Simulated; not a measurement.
```yaml
crystal:
  lattice:
    - [4.05488, 0.00000, 0.00000]
    - [-2.02744, 3.51163, 0.00000]
    - [0.00000, 0.00000, 23.30151]
  atoms:
    - { symbol: Ga, position: [0.00000, 0.00000, 0.00028] }
    - { symbol: As, position: [0.00000, 0.00000, 0.10752] }
    - { symbol: Ga, position: [0.66667, 0.33333, 0.14329] }
    - { symbol: As, position: [0.66667, 0.33333, 0.24996] }
    - { symbol: Ga, position: [0.33333, 0.66667, 0.28565] }
    - { symbol: As, position: [0.33333, 0.66667, 0.39233] }
    - { symbol: Ga, position: [0.00000, 0.00000, 0.42826] }
    - { symbol: As, position: [0.00000, 0.00000, 0.53552] }
    - { symbol: Ga, position: [0.33333, 0.66667, 0.57151] }
    - { symbol: As, position: [0.33333, 0.66667, 0.67875] }
    - { symbol: Ga, position: [0.00000, 0.00000, 0.71450] }
    - { symbol: As, position: [0.00000, 0.00000, 0.82112] }
    - { symbol: Ga, position: [0.66667, 0.33333, 0.85703] }
    - { symbol: As, position: [0.66667, 0.33333, 0.96428] }
```

Computed with PBE (plane waves to 420 eV, PAW). Spin–orbit coupling is left out; PBE gaps are too small against experiment. Its k-point mesh 12×12×2, Fermi–Dirac width 0.01 eV.

Question: Which polytype is this, and how does it compare with the cubic form?

Answer: GaAs 7H (hcchhch), stacking ACBABAC, hexagonality 57 %, space group P3m1 (a stacking that need not occur in nature); +6.7 meV/atom against 3C, layer spacing over a = 0.8209 (ideal 0.8165).
